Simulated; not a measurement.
Unnamed-code run on a (111) slab of YFe2 (cut from a parent of space group no. 227; 12 atoms in the cell): self-consistent single point.

Method of the run: PBEsol, default PAW files made with PBE (plane waves; the unnamed code).

The change in words: vacuum of 7 angstrom (first run: 14 Å). Reference geometry:
```yaml
crystal:
  lattice:
    - [5.21225, 0.00000, 0.00000]
    - [2.60612, 4.51394, 0.00000]
    - [0.00000, 0.00000, 20.91561]
  atoms:
    - { symbol: Fe, position: [0.72253, 0.72253, 0.36011], spin: 4.0 }
    - { symbol: Fe, position: [0.88920, 0.88920, 0.46185], spin: 4.0 }
    - { symbol: Fe, position: [0.88920, 0.38920, 0.46185], spin: 4.0 }
    - { symbol: Fe, position: [0.38920, 0.88920, 0.46185], spin: 4.0 }
    - { symbol: Fe, position: [0.05586, 0.05586, 0.56358], spin: 4.0 }
    - { symbol: Fe, position: [0.22253, 0.22253, 0.66532], spin: 4.0 }
    - { symbol: Fe, position: [0.22253, 0.72253, 0.66532], spin: 4.0 }
    - { symbol: Fe, position: [0.72253, 0.22253, 0.66532], spin: 4.0 }
    - { symbol: Y, position: [0.05586, 0.05586, 0.33468] }
    - { symbol: Y, position: [0.38920, 0.38920, 0.38555] }
    - { symbol: Y, position: [0.38920, 0.38920, 0.53815] }
    - { symbol: Y, position: [0.72253, 0.72253, 0.58902] }
```
(The spins are starting values, not results.)

Reference input (self-consistent single point, DFT, PBEsol, plane waves, default PAW files made with PBE): basis.ecutwfc = 420 eV; kpoints.mp_grid.grid = 4 4 1; hamiltonian.xc = pbesol; hamiltonian.pseudopotentials = {kind: paw} (the program's default PAW files); magnetization.spin_polarized = true; scf.occupations.method = gaussian; scf.occupations.width = 0.1 eV. This run's input differs from it in these lines:

Unnamed-code input:
```diff
@@ -4,16 +4,16 @@
     - [2.60612300, 4.51393700, 0.00000000]
-    - [0.00000000, 0.00000000, 20.91560700]
+    - [0.00000000, 0.00000000, 13.91562000]
   atoms:
-    - { symbol: Fe, position: [0.72253100, 0.72253100, 0.36011400], spin: 4.0 }
-    - { symbol: Fe, position: [0.88919800, 0.88919800, 0.46184700], spin: 4.0 }
-    - { symbol: Fe, position: [0.88919800, 0.38919800, 0.46184700], spin: 4.0 }
-    - { symbol: Fe, position: [0.38919800, 0.88919800, 0.46184700], spin: 4.0 }
-    - { symbol: Fe, position: [0.05586400, 0.05586400, 0.56358400], spin: 4.0 }
-    - { symbol: Fe, position: [0.22253100, 0.22253100, 0.66532200], spin: 4.0 }
-    - { symbol: Fe, position: [0.22253100, 0.72253100, 0.66532200], spin: 4.0 }
-    - { symbol: Fe, position: [0.72253100, 0.22253100, 0.66532200], spin: 4.0 }
-    - { symbol: Y, position: [0.05586400, 0.05586400, 0.33467800] }
-    - { symbol: Y, position: [0.38919800, 0.38919800, 0.38554500] }
-    - { symbol: Y, position: [0.38919800, 0.38919800, 0.53815300] }
-    - { symbol: Y, position: [0.72253100, 0.72253100, 0.58901900] }
+    - { symbol: Fe, position: [0.72253100, 0.72253100, 0.28974700], spin: 4.0 }
+    - { symbol: Fe, position: [0.88919800, 0.88919800, 0.44265500], spin: 4.0 }
+    - { symbol: Fe, position: [0.88919800, 0.38919800, 0.44265500], spin: 4.0 }
+    - { symbol: Fe, position: [0.38919800, 0.88919800, 0.44265500], spin: 4.0 }
+    - { symbol: Fe, position: [0.05586400, 0.05586400, 0.59556900], spin: 4.0 }
+    - { symbol: Fe, position: [0.22253100, 0.22253100, 0.74848400], spin: 4.0 }
+    - { symbol: Fe, position: [0.22253100, 0.72253100, 0.74848400], spin: 4.0 }
+    - { symbol: Fe, position: [0.72253100, 0.22253100, 0.74848400], spin: 4.0 }
+    - { symbol: Y, position: [0.05586400, 0.05586400, 0.25151600] }
+    - { symbol: Y, position: [0.38919800, 0.38919800, 0.32797100] }
+    - { symbol: Y, position: [0.38919800, 0.38919800, 0.55734500] }
+    - { symbol: Y, position: [0.72253100, 0.72253100, 0.63379800] }
 basis:
```

The program printed (abridged):

```
SCF iter   1: F=—  HF=-50771.353076 eV  |F-HF|=—  |Δ(HF+E_count)|=         —  Δρ=9.12e-2 (↑9.12e-2 ↓6.72e-2)  dr2=6.56e1  dr2_m=1.74e1  M=19.282 μB ∫|m|=22.377 μB  β_m=0.30  ethr=3.10e-3  ⟨swp⟩=7.4  Hψ=4011  notcnv=0  defer=23
Mixer restart at iter 1: flushing history
all-band conjugate gradients solve this SCF's bands
preconditioner: auto → LDOS
spin=Collinear: LDOS preconditioning applied to the charge; magnetization (m = ρ↑ − ρ↓) channel mixes plain (no charge-response kernel on spin).
   [... lines left out ...]
SCF iter  13: F=—  HF=-50765.333434 eV  |F-HF|=—  |Δ(HF+E_count)|=   5.32e-8  Δρ=3.48e-6 (↑3.10e-6 ↓3.48e-6)  dr2=3.27e-8  dr2_m=2.89e-8  M=16.579 μB ∫|m|=22.768 μB  β_m=0.77  ethr=3.08e-10  ⟨swp⟩=2.0  Hψ=1290  notcnv=0  defer=139
SCF iter  14: F=-50765.333435 eV  HF=-50765.333435 eV  |F-HF|=1.22e-8  |Δ(HF+E_count)|=   4.30e-8  Δρ=1.85e-6 (↑1.85e-6 ↓1.11e-6)  dr2=1.78e-8  dr2_m=3.72e-9  M=16.579 μB ∫|m|=22.768 μB  ethr=1.90e-11  ⟨swp⟩=12.0  Hψ=5120  notcnv=0
SCF 1 converged in 14 iterations: F = -50765.333435 eV  dr2 = 1.78e-8
this state was not tested for a lower state beside it, because too few of the mixer's solves of this state at the end of the SCF gave a reading for the test …
Magnetization: 16.5789 μB (94.2895 up, 77.7105 down)
Absolute magnetization: 22.7686 μB (∫|ρ↑−ρ↓|, with the PAW one-centre terms)
Spin contamination: 1.8121 ħ² per cell (⟨S²⟩ above its minimum at these occupations)
Per-site moments (μB) at R_I (Å): [(2.3559393017811527, 1.074998439392537), (2.127882944228394, 1.074998439392537), (2.127882944228393, 1.074998439392537), (2.1278829442283924, 1.0749984393925371), (2.225984139314506, 1.0750265603104125), [...]
Free energy (F): -50765.333435 eV
   [... lines left out ...]
Fermi energy:    7.547668 eV
   [... lines left out ...]
  atom  12  Y      0.00000000     0.00000000     0.88233836
--- Stress (GPa, compression-positive) ---
       -6.467964      -0.000000      -0.000000
       -0.000000      -6.467964      -0.000000
       -0.000000      -0.000000      -5.610202
  P = ⅓ Tr σ = -6.1820 GPa (-61.820 kbar)
  The stress holds the Pulay correction. Without it, at fixed plane waves, as pw.x and ABINIT print it: P = -6.2073 GPa
```

The run converged in 14 iterations. 

The starting cell comes from a database of computed structures (which also holds hypothetical and non-ambient phases and stackings), without a prior relaxation at this level. The slab is cut from that crystal, and its faces are unrelaxed. Its lattice was rescaled by up to half a per cent. The magnetic order is the one reached from the typed start; others were not searched systematically. The two faces of this cut differ, and no dipole correction was used. Forces in this geometry exceed 1 eV/Å.

These are the values that this program gave, and no reference: magnetic slabs can end in a higher state.

Cost on one core of a shared machine: roughly 40 s.
